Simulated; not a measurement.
Al interstitial in Al3Sc (Pm-3m). Calculation: PBE, PAW (plane waves to 420 eV).

Input:

Input:
```yaml
crystal:
  lattice:
    - [8.21207648, 0.0, 0.0]
    - [0.0, 8.21207648, 0.0]
    - [0.0, 0.0, 8.21207648]
  atoms:
    - { symbol: Sc, position: [0.0, 0.0, 0.0] }
    - { symbol: Al, position: [0.0, 0.25, 0.25] }
    - { symbol: Al, position: [0.25, 0.0, 0.25] }
    - { symbol: Al, position: [0.25, 0.25, 0.0] }
    - { symbol: Sc, position: [0.0, 0.0, 0.5] }
    - { symbol: Al, position: [0.0, 0.25, 0.75] }
    - { symbol: Al, position: [0.25, 0.0, 0.75] }
    - { symbol: Al, position: [0.25, 0.25, 0.5] }
    - { symbol: Sc, position: [0.0, 0.5, 0.0] }
    - { symbol: Al, position: [0.0, 0.75, 0.25] }
    - { symbol: Al, position: [0.25, 0.5, 0.25] }
    - { symbol: Al, position: [0.25, 0.75, 0.0] }
    - { symbol: Sc, position: [0.0, 0.5, 0.5] }
    - { symbol: Al, position: [0.0, 0.75, 0.75] }
    - { symbol: Al, position: [0.25, 0.5, 0.75] }
    - { symbol: Al, position: [0.25, 0.75, 0.5] }
    - { symbol: Sc, position: [0.5, 0.0, 0.0] }
    - { symbol: Al, position: [0.5, 0.25, 0.25] }
    - { symbol: Al, position: [0.75, 0.0, 0.25] }
    - { symbol: Al, position: [0.75, 0.25, 0.0] }
    - { symbol: Sc, position: [0.5, 0.0, 0.5] }
    - { symbol: Al, position: [0.5, 0.25, 0.75] }
    - { symbol: Al, position: [0.75, 0.0, 0.75] }
    - { symbol: Al, position: [0.75, 0.25, 0.5] }
    - { symbol: Sc, position: [0.5, 0.5, 0.0] }
    - { symbol: Al, position: [0.5, 0.75, 0.25] }
    - { symbol: Al, position: [0.75, 0.5, 0.25] }
    - { symbol: Al, position: [0.75, 0.75, 0.0] }
    - { symbol: Sc, position: [0.5, 0.5, 0.5] }
    - { symbol: Al, position: [0.5, 0.75, 0.75] }
    - { symbol: Al, position: [0.75, 0.5, 0.75] }
    - { symbol: Al, position: [0.75, 0.75, 0.5] }
    - { symbol: Al, position: [0.25, 0.25, 0.25] }
  host:
    repeats: [2, 2, 2]
    atoms:
      - { symbol: Sc, position: [0.0, 0.0, 0.0] }
      - { symbol: Al, position: [0.0, 0.5, 0.5] }
      - { symbol: Al, position: [0.5, 0.0, 0.5] }
      - { symbol: Al, position: [0.5, 0.5, 0.0] }
basis:
  ecutwfc: 420
  ecutrho_ratio: 4
  xc_grid: 2
kpoints:
  mp_grid: { grid: [5, 5, 5], shift: [0.0, 0.0, 0.0] }
hamiltonian:
  xc: pbe
  dispersion: none
  pseudopotentials: { kind: paw }
scf:
  n_extra_bands: 26
  occupations: { method: fermi_dirac, width: 0.05 }
relax:
  f_tol: 0.02
  max_steps: 90
checkpoint:
  write: qp0m0.run
  write_every: 1000
output:
  forces: true
```

Log, shortened and rounded:

```
Relaxation: its limit of steps is 90 (relax.max_steps)
WARN dft: RAYON_NUM_THREADS=4 ignored (pool sized by the plan → 4); use --threads N
Pseudopotentials: kind: paw
Pseudopotential: Sc, paw, valence charge 11
Pseudopotential: Al, paw, valence charge 3
Functional definition: PBE
Crystal: 33 atoms, lattice volume = 553.808 Å³
Basis set: ecut = 420 eV, 10827 PW (Γ), exchange–correlation on 120×120×120 points (8 copies of the dense FFT grid, shifted against one another)
Bands: 108, of which v1, the nominal top of the filled ones, is band 82 counted from 1 (81 counted from 0)
Symmetry: 48 space group operations
Space group: Pm-3m (ITA 221), of the structure as read, at distance tolerance 8.2e-5 Å
k-points: 10 of 125
Initial density: superposition of atomic densities (neutral atoms: chi_scale 0, normalization atom), corrected by the library's trained network
Initial wavefunctions: pseudopotential atomic-orbital guess
Eigensolver: davidson
Functional: x = pbe(κ = 0.804, μ = 0.219515), c = pbe(β = 0.066725)
SCF iter   1: F=—  HF=-30528.288568 eV  |F-HF|=—  |Δ(HF+E_count)|=         —  Δρ=3.60e-3  dr2=2.75e-1  ethr=1.77e-3  ⟨swp⟩=10.0  Hψ=5817  notcnv=0  defer=7
all-band conjugate gradients solve this SCF's bands
preconditioner: auto → Kerker (q_TF=auto, 2.225 Å⁻¹)
SCF iter   2: F=—  HF=-30528.261874 eV  |F-HF|=—  |Δ(HF+E_count)|=   2.67e-2  Δρ=1.65e-3  dr2=5.39e-2  ethr=1.69e-4  ⟨swp⟩=2.5  Hψ=1525  notcnv=0  defer=59
SCF iter   3: F=—  HF=-30528.253326 eV  |F-HF|=—  |Δ(HF+E_count)|=   8.55e-3  Δρ=3.91e-4  dr2=2.59e-3  ethr=3.31e-5  ⟨swp⟩=2.0  Hψ=1481  notcnv=0  defer=59
SCF iter   4: F=—  HF=-30528.253017 eV  |F-HF|=—  |Δ(HF+E_count)|=   3.08e-4  Δρ=9.61e-5  dr2=6.70e-5  ethr=1.59e-6  ⟨swp⟩=2.0  Hψ=1514  notcnv=0  defer=58
iter 5 did not close the SCF: its close was put off for the readings that it lacked (scf_convergence_deferred on its scf_iter line)
SCF iter   5: F=-30528.253000 eV  HF=-30528.253003 eV  |F-HF|=3.55e-6  |Δ(HF+E_count)|=   1.41e-5  Δρ=2.23e-5  dr2=5.32e-6  ethr=4.11e-8  ⟨swp⟩=2.0  Hψ=1561  notcnv=0  defer=58
SCF iter   6: F=-30528.253002 eV  HF=-30528.253002 eV  |F-HF|=3.21e-8  |Δ(HF+E_count)|=   6.60e-7  Δρ=3.41e-6  dr2=8.72e-8  ethr=3.26e-9  ⟨swp⟩=2.0  Hψ=3123  notcnv=0
SCF 1 converged in 6 iterations: F = -30528.253002 eV  dr2 = 8.72e-8
relax step   1: F+E_penalty+E_count = -30528.25300242 eV  Δ(F+E_penalty+E_count) = +0.000e0 eV  max|allowed force component| = 6.456e0 eV/Å  Δτ_max = 0.0000 Å  (6 SCF iters, dr2 threshold 1.00e-5 eV, accepted)
relax step   2: F+E_penalty+E_count = -30533.56483859 eV  Δ(F+E_penalty+E_count) = -5.312e0 eV  max|allowed force component| = 2.853e0 eV/Å  Δτ_max = 0.1956 Å  (6 SCF iters, dr2 threshold 1.00e-4 eV, accepted)
relax step   3: F+E_penalty+E_count = -30535.61556254 eV  Δ(F+E_penalty+E_count) = -2.051e0 eV  max|allowed force component| = 1.002e0 eV/Å  Δτ_max = 0.1815 Å  (6 SCF iters, dr2 threshold 1.00e-4 eV, accepted)
relax step   4: F+E_penalty+E_count = -30535.91991810 eV  Δ(F+E_penalty+E_count) = -3.044e-1 eV  max|allowed force component| = 1.408e-1 eV/Å  Δτ_max = 0.1268 Å  (6 SCF iters, dr2 threshold 1.00e-4 eV, accepted)
relax step   5: F+E_penalty+E_count = -30535.95372501 eV  Δ(F+E_penalty+E_count) = -3.381e-2 eV  max|allowed force component| = 4.086e-2 eV/Å  Δτ_max = 0.0401 Å  (6 SCF iters, dr2 threshold 1.24e-6 eV, accepted)
relax step   6: F+E_penalty+E_count = -30535.95569319 eV  Δ(F+E_penalty+E_count) = -1.968e-3 eV  max|allowed force component| = 8.538e-3 eV/Å  Δτ_max = 0.0064 Å  (6 SCF iters, accepted)
the relaxation is at rest under the 48 symmetry operations that the run kept from its start: a minimum is not shown …
SCF converged after 6 iterations
Free energy (F): -30535.955693 eV
Harris-Foulkes:  -30535.955693 eV  (|F-HF|=7.99e-9)
Internal energy: -30535.855599 eV  (E = F + TS)
E sigma→0 (E₀):  -30535.905646 eV
Entropy (-TS):   -0.100094 eV (-3.033 meV/atom)
Fermi energy:    9.453269 eV
--- Per-component energies (eV) ---
  E_band       = -974.770957
  E_kinetic    = 2700.872610
  E_local      = -7942.765138  (includes V_loc(G=0)·N_el)
  E_nonlocal   = 933.486456
  E_hartree    = 3073.692452
  E_xc         = -1845.950589
  E_vxc        = -1781.147949  (∫ρ·V_xc dr)
  E_paw        = -19337.886420  (= ΣΔE_a)
  E_vpaw       = -1032.600893  (= ΣTr[D̂ρ^β])
  E_aug_tail   = 0.000019  (compensation charges beyond the density's cutoff)
  E_ewald      = -8117.304990
  E_smearing   = -0.100094  (= −TS)
  E_closure    = -0.000000  (closes the sum)
  Σ components = -30535.955693   (vs F -30535.955693, Δ=0.00e0)
  [band-id]    e_kinetic+e_local+e_nonlocal+2·e_hartree+e_vxc+e_vpaw+e_augmentation_tail = -974.769991   (vs E_band -974.770957, Δ=9.66e-4)
--- Forces (eV/Å), atoms counted from 1 ---
  atom   1  Sc     0.00083663     0.00083663     0.00083663
  atom   2  Al    -0.00727810    -0.00000000     0.00000000
  atom   3  Al     0.00000000    -0.00727810     0.00000000
  atom   4  Al    -0.00000000     0.00000000    -0.00727810
  atom   5  Sc     0.00083663     0.00083663    -0.00083663
  atom   6  Al     0.00740446    -0.00000000     0.00000000
  atom   7  Al     0.00000000     0.00740446     0.00000000
  atom   8  Al    -0.00000000     0.00000000     0.00727810
  atom   9  Sc     0.00083663    -0.00083663     0.00083663
  atom  10  Al     0.00740446     0.00000000     0.00000000
  atom  11  Al    -0.00000000     0.00727810     0.00000000
  atom  12  Al     0.00000000    -0.00000000     0.00740446
  atom  13  Sc     0.00083663    -0.00083663    -0.00083663
  atom  14  Al     0.00853850    -0.00000000     0.00000000
  atom  15  Al    -0.00000000    -0.00740446     0.00000000
  atom  16  Al     0.00000000     0.00000000    -0.00740446
  atom  17  Sc    -0.00083663     0.00083663     0.00083663
  atom  18  Al     0.00727810     0.00000000     0.00000000
  atom  19  Al    -0.00000000     0.00740446     0.00000000
  atom  20  Al    -0.00000000     0.00000000     0.00740446
  atom  21  Sc    -0.00083663     0.00083663    -0.00083663
  atom  22  Al    -0.00740446     0.00000000     0.00000000
  atom  23  Al     0.00000000     0.00853850    -0.00000000
  atom  24  Al     0.00000000     0.00000000    -0.00740446
  atom  25  Sc    -0.00083663    -0.00083663     0.00083663
  atom  26  Al    -0.00740446    -0.00000000     0.00000000
  atom  27  Al     0.00000000    -0.00740446     0.00000000
  atom  28  Al     0.00000000     0.00000000     0.00853850
  atom  29  Sc    -0.00083663    -0.00083663    -0.00083663
  atom  30  Al    -0.00853850     0.00000000     0.00000000
  atom  31  Al    -0.00000000    -0.00853850     0.00000000
  atom  32  Al    -0.00000000     0.00000000    -0.00853850
  atom  33  Al    -0.00000000     0.00000000     0.00000000
  max |Σ_I F_I| component: 1.56e-17 eV/Å
--- Band table ---
  band table: none
--- Relaxed structure (6 steps of the walk, 6 accepted, 0 SCFs on fresh bases) ---
  F+E_penalty+E_count = -30535.95569319 eV   max|allowed force component| = 8.538e-3 eV/Å
  atoms:
    - { symbol: Sc, position: [0.004646, 0.004646, 0.004646] }
    - { symbol: Al, position: [-0.059960, 0.250000, 0.250000] }
    - { symbol: Al, position: [0.250000, -0.059960, 0.250000] }
    - { symbol: Al, position: [0.250000, 0.250000, -0.059960] }
    - { symbol: Sc, position: [0.004646, 0.004646, 0.495354] }
    - { symbol: Al, position: [-0.013111, 0.250000, 0.750000] }
    - { symbol: Al, position: [0.250000, -0.013111, 0.750000] }
    - { symbol: Al, position: [0.250000, 0.250000, 0.559960] }
    - { symbol: Sc, position: [0.004646, 0.495354, 0.004646] }
    - { symbol: Al, position: [-0.013111, 0.750000, 0.250000] }
    - { symbol: Al, position: [0.250000, 0.559960, 0.250000] }
    - { symbol: Al, position: [0.250000, 0.750000, -0.013111] }
    - { symbol: Sc, position: [0.004646, 0.495354, 0.495354] }
    - { symbol: Al, position: [-0.002741, 0.750000, 0.750000] }
    - { symbol: Al, position: [0.250000, 0.513111, 0.750000] }
    - { symbol: Al, position: [0.250000, 0.750000, 0.513111] }
    - { symbol: Sc, position: [0.495354, 0.004646, 0.004646] }
    - { symbol: Al, position: [0.559960, 0.250000, 0.250000] }
    - { symbol: Al, position: [0.750000, -0.013111, 0.250000] }
    - { symbol: Al, position: [0.750000, 0.250000, -0.013111] }
    - { symbol: Sc, position: [0.495354, 0.004646, 0.495354] }
    - { symbol: Al, position: [0.513111, 0.250000, 0.750000] }
    - { symbol: Al, position: [0.750000, -0.002741, 0.750000] }
    - { symbol: Al, position: [0.750000, 0.250000, 0.513111] }
    - { symbol: Sc, position: [0.495354, 0.495354, 0.004646] }
    - { symbol: Al, position: [0.513111, 0.750000, 0.250000] }
    - { symbol: Al, position: [0.750000, 0.513111, 0.250000] }
    - { symbol: Al, position: [0.750000, 0.750000, -0.002741] }
    - { symbol: Sc, position: [0.495354, 0.495354, 0.495354] }
    - { symbol: Al, position: [0.502741, 0.750000, 0.750000] }
    - { symbol: Al, position: [0.750000, 0.502741, 0.750000] }
    - { symbol: Al, position: [0.750000, 0.750000, 0.502741] }
    - { symbol: Al, position: [0.250000, 0.250000, 0.250000] }
```
